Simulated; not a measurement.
**Effect of biaxial strain −4.70 %, plane normal [001], relaxed out of plane on WS2**

Consider WS$_{2}$ in the 2H-MoS2 type structure (space group P6_3/mmc, No. 194; a = 3.1703 Å, c = 12.4930 Å; layered, stacked along the Cartesian z axis). Axes: x lies along a and z along c of the hexagonal cell.

Perturbation: biaxial strain −4.70 %, plane normal [001], relaxed out of plane (Cartesian); in-plane vectors clamped, the third vector and the atoms free.

Calculations: DFT with r2SCAN+rVV10, PAW potentials and a 500 eV plane-wave cutoff, without spin-orbit coupling, earlier PAW set. Settings: 12×12×3 k-points, 0.05 eV Fermi–Dirac smearing.

```tsv
quantity	base	changed	shift
volume per atom	18.12 Å³	16.80 Å³	-1.32 Å³
space group	P6_3/mmc (No. 194)	P6_3/mmc (No. 194)	–
shortest interatomic distance	4.548 bohr	4.495 bohr	-0.053 bohr
pressure (mean of the normal stresses, compression positive)	0.00 GPa	11.59 GPa	+11.59 GPa
band gap	1.13 eV	1.37 eV	+0.24 eV
electron mass (principal values)	0.50, 0.52, 0.57 mₑ (off the special points)	0.39, 0.41, 0.43 mₑ (off the special points)	–
hole mass (principal values)	0.62, 0.62, 0.74 mₑ (at Γ)	0.56, 1.4, 1.4 mₑ (at Γ)	–
valence-band top at Γ (three highest levels, from the VBM)	0.00, -1.17, -1.71 eV	0.00, -1.31, -1.31 eV	–
out-of-plane strain	–	+2.07 %	–
ratio −ε⊥/ε∥	–	0.44	–
mean in-plane stress (compression positive)	–	+17.4 GPa	–
```

With W present, leaving out spin-orbit coupling can change the band edges. Effective masses come from finite differences of ±0.01 Å⁻¹. Stability against distortions was not tested.
